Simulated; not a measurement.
Abridged output:

```
Pseudopotential: Ta, paw, valence charge 13
Pseudopotential: As, paw, valence charge 15
Crystal: 2 atoms, lattice volume = 34.704 Å³
Basis set: ecut = 500 eV, 889 PW (Γ), exchange–correlation on 100×100×108 points (64 copies of the dense FFT grid, shifted against one another)
Bands: 18, of which v1, the nominal top of the filled ones, is band 14 counted from 1 (13 counted from 0)
Symmetry: 12 space group operations
k-points: 240 of 3584 (time reversal used)
Functional: x = r2scan, c = r2scan; τ floored in thin density (d = 2e-4 eV/Å³)
SCF iter   1: F=—  HF=-14810.987950 eV  |F-HF|=—  |Δ(HF+E_count)|=         —  Δρ=4.14e-2  dr2=5.66e-1  dr2_τ=2.00e-2  ethr=2.02e-3  ⟨swp⟩=1.0  Hψ=24769  notcnv=0
SCF iter   2: F=—  HF=-14811.041198 eV  |F-HF|=—  |Δ(HF+E_count)|=   5.32e-2  Δρ=2.60e-2  dr2=1.93e-1  dr2_τ=2.35e-3  ethr=2.02e-3  ⟨swp⟩=2.1  Hψ=6162  notcnv=0
SCF 1 converged in 10 iterations: F = -14811.039452 eV  dr2 = 1.00e-11
SCF converged after 10 iterations
Free energy (F): -14811.039452 eV
Internal energy: -14811.037395 eV  (E = F + TS)
E sigma→0 (E₀):  -14811.038423 eV
Entropy (-TS):   -0.002057 eV (-1.028 meV/atom)
Fermi energy:    16.451383 eV
--- Forces (eV/Å), atoms counted from 1 ---
  atom   1  Ta     0.00000000     0.00000000     0.00000000
  atom   2  As     0.00000000     0.00000000     0.00000000
--- Stress (GPa, compression-positive) ---
       -0.000159      -0.000000       0.000000
        0.000000      -0.000159      -0.000000
        0.000000      -0.000000       0.000223
  P = ⅓ Tr σ = -0.0000 GPa (-0.000 kbar)
```

What was computed, and what are the main results?

TaAs, 2 atoms in the cell, with r2SCAN, without spin-orbit coupling, earlier PAW set. The last SCF converged to F = -14811.039452 eV, or -7405.5197 eV per atom, at a pressure of 0.00 GPa. The total energy compares only with runs of the same code, potentials and settings.

Spin-orbit coupling, missing from the scalar runs, can matter with Ta. Stability against distortions was not tested. All final runs are without spin polarisation. The cell was made from TaN by this change: N → As; the result is a hypothetical hexagonal phase (P-6m2, tungsten carbide type), not the body-centred tetragonal one in which TaAs is known.
